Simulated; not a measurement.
The parent structure is Zr in the hcp (Mg type) structure (space group P6_3/mmc, No. 194).

```yaml
crystal:
  lattice:
    - [3.23132, 0.00000, 0.00000]
    - [-1.61566, 2.79841, 0.00000]
    - [0.00000, 0.00000, 5.17303]
  atoms:
    - { symbol: Zr, position: [0.33333, 0.66667, 0.75000] }
    - { symbol: Zr, position: [0.66667, 0.33333, 0.25000] }
```

Cartesian axes are those of the cell as printed.

Calculations: PBE, PAW, 420 eV (no spin-orbit coupling).

Strains are applied to the cell and any free atomic positions relax.

One change was made to it. Results:

| quantity | base | after |
|---|---|---|
| pressure (mean of the normal stresses, compression positive) | 0.0 GPa | -0.2 GPa |
| largest internal atomic displacement | – | 0.022 Å |
| energy relative to the base (free energy F) | 0 meV/atom | +2.4 meV/atom |
| shortest interatomic distance | 3.189 Å | 3.185 Å |

Which change produced these results?
(A) strain tensor (xx, yy, zz, yz, xz, xy) = (−0.11, −0.12, +0.46, +0.36, −0.33, +1.32) %
(B) uniaxial strain ε_xx = −4.08 %
(C) strain tensor (xx, yy, zz, yz, xz, xy) = (+0.56, +0.54, −1.52, +0.29, +0.16, −0.99) %

A, strain tensor (xx, yy, zz, yz, xz, xy) = (−0.11, −0.12, +0.46, +0.36, −0.33, +1.32) %. For comparison, the pressure in the other runs: uniaxial strain ε_xx = −4.08 % gives 4.0 GPa; strain tensor (xx, yy, zz, yz, xz, xy) = (+0.56, +0.54, −1.52, +0.29, +0.16, −0.99) % gives 0.5 GPa.

Without a gap, meshes like the base's 17×17×9 leave anisotropic stresses uncertain by several tenths of a GPa, and small strain energies with them. No phonon test of stability was made. The final runs are not spin-polarised.
